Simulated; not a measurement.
Band offsets of GaAs less GaP at a (11-20) junction, both in the wurtzite type (GaP and GaAs held in this type, which need not be the stable form) on the lattice of GaAs, plain interfaces, from a 7/7 superlattice relaxed at PBE. Every level ran on that geometry; hybrids on coarser meshes.

Levels used, each named beside its values: PBE (plane waves to 420 eV, PAW); HSE06 (plane waves to 420 eV, PAW). Geometries and values that name no level are of the first. Spin–orbit coupling is left out; PBE gaps are too small against experiment. Its k-point mesh 5×5×1, Fermi–Dirac width 0.01 eV. HSE06 ran on meshes of its own (3×3×5, 3×3×1); its edges and gaps are taken over the mesh and over extra points off it, mostly where PBE has its edges.

```
level                     valence offset (eV)  conduction offset (eV)  alignment
------------------------  -------------------  ----------------------  ---------
PBE                                     +0.19                       –          –
HSE06 edges, PBE line-up                  ___                     ___        ___
HSE06                                     ___                     ___          –
```

### Question
Some entries are withheld; supply them.

### Answer

- HSE06 edges, PBE line-up, valence offset (eV): +0.22
- HSE06 edges, PBE line-up, conduction offset (eV): -0.32
- HSE06 edges, PBE line-up, alignment: type I
- HSE06, valence offset (eV): +0.26
- HSE06, conduction offset (eV): -0.28

Against the last row, PBE's valence offset differs by -0.07 eV (PBE less that row).
